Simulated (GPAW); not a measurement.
**Short convergence ladders for Ni3Al (P4mm, 4 atoms in the cell)**

```
CELL_PARAMETERS angstrom
      3.58785     0.00000     0.00000
      0.00000     3.58785     0.00000
      0.00000     0.00000     3.58785
ATOMIC_POSITIONS crystal
  Al 0.00000 0.00000 0.01394
  Ni 0.00000 0.50000 0.50000
  Ni 0.50000 0.00000 0.50000
  Ni 0.50000 0.50000 0.00000
```
Moments meant for the start (each program seeds them in its own way; μB, in the order of the atoms Al Ni Ni Ni): 0.0 0.5 0.5 0.5.

Base method: PBE, GPAW PAW datasets PBE (gpaw-data 1.0.1) (plane waves; GPAW).

Base settings: spinpol = true; mode = pw; ecut = 850 eV; xc = PBE; kpts = 4 4 4; mesh shift (steps) = 0 0 0; occupations.name = methfessel-paxton; occupations.width = 0.1 eV; occupations.order = 0; nbands = -8.

The count of work is k-points × plane waves × bands × iterations; it is no time. 

**The k-point mesh**

Only quantities that move along the ladder and can be compared are tabulated.

The magnetic state is not the same in all runs (site moments differ, or a search went on to a lower state), so steps between rows are not convergence errors alone.

| kpts | free energy less the last step's (meV/atom) | pressure (GPa) | largest difference of a force vector from the last step's (eV/Å) | net moment (μB/atom) | count of work / last |
|---|---|---|---|---|---|
| 2 2 2 | -59.71 | -2.52 | 0.012 | 0.312 | 0.10 |
| 3 3 3 | 30.56 | -0.89 | 0.018 | 0.131 | 0.095 |
| 4 4 4 | -13.96 | -2.42 | 0.003 | 0.000 | 0.28 |
| 5 5 5 | 0.03 | -2.06 | 0.001 | 0.160 | 0.23 |
| 6 6 6 | -1.45 | -1.84 | 0.002 | 0.186 | 0.67 |
| 8 8 8 | 0.00 | -1.84 | 0.000 | 0.195 | 1.0 |

Coarsest kpts that holds the forces within 0.005 eV/Å of the last step, with all finer ones: 4 4 4, at 0.28 of the last step's count of work; the step before is off by 0.018 eV/Å.

Coarsest kpts that holds the net moment within 0.02 μB/atom of the last step, with all finer ones: 6 6 6; the step before is off by 0.035 μB/atom.

Coarsest kpts that holds the pressure within 0.5 GPa of the last step, with all finer ones: 5 5 5, at 0.23 of the last step's count of work; the step before is off by 0.58 GPa.

**Shifted k-point meshes**

In this ladder: kpts_shift = 0.5 0.5 0.5.

Only quantities that move along the ladder and can be compared are tabulated.

```csv
kpts,free energy less the last step's (meV/atom),pressure (GPa),largest difference of a force vector from the last step's (eV/Å),net moment (μB/atom),count of work / last
2 2 2,201.58,0.87,0.025,0.238,0.022
4 4 4,2.61,-1.96,0.009,0.163,0.14
6 6 6,-0.21,-1.94,0.001,0.183,0.45
8 8 8,0.00,-1.83,0.000,0.206,1.0
```

Coarsest kpts that holds the net moment within 0.02 μB/atom: not settled: the last two steps still differ by 0.023 μB/atom, over half the tolerance, so the ladder does not show it.

**The setting conv density**

Moved along: convergence.energy, convergence.eigenstates.

The mesh stays at the base's, so the ladder's end is converged at best in this setting alone.

Only quantities that move along the ladder and can be compared are tabulated.

| convergence.density | free energy less the last step's (meV/atom) | pressure (GPa) | largest difference of a force vector from the last step's (eV/Å) | net moment (μB/atom) |
|---|---|---|---|---|
| 0.01 e/electron | 0.82 | -3.17 | 0.027 | 0.112 |
| 0.0001 e/electron | 0.00 | -2.42 | 0.000 | 0.000 |
| 1e-05 e/electron | 0.00 | -2.42 | 0.000 | 0.000 |
| 1e-07 e/electron | 0.00 | -2.42 | 0.000 | 0.000 |

Coarsest convergence.density that holds the free energy within 0.5 meV/atom of the last step, with all finer ones: 0.0001 e/electron; the step before is off by 0.82 meV/atom.

Coarsest convergence.density that holds the forces within 0.01 eV/Å of the last step, with all finer ones: 0.0001 e/electron; the step before is off by 0.027 eV/Å.

Coarsest convergence.density that holds the net moment within 0.02 μB/atom of the last step, with all finer ones: 0.0001 e/electron; the step before is off by 0.11 μB/atom.

On the base run: the starting cell has typed, rounded lattice constants, without a prior relaxation at this level. Its lattice was rescaled by up to half a per cent. One atom was moved a little off its site on purpose. The starting moments vanished: the run ended non-magnetic, which need not be the lowest state. Without a gap this mesh is coarse (it stands for a supercell whose shortest vector is 14 Å).
